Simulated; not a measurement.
Results of PBE-D3(BJ) (PAW) for cubic perovskite RbCdF3.

Numerical settings: plane-wave cutoff 500 eV, scalar-relativistic PAW data made under PBE.

Computed at the level's own relaxed cell.

Problem. Give the computed volume per atom and lattice constant a.

Solution. 
- volume per atom = 17.76 Å³/atom
- lattice constant a = 4.461 Å

Note: the relaxation could not lower the start's symmetry, so the cell can be a saddle point above a distorted one.

It cost roughly 30 core-seconds of CPU time.

The program is a code for electronic structure.
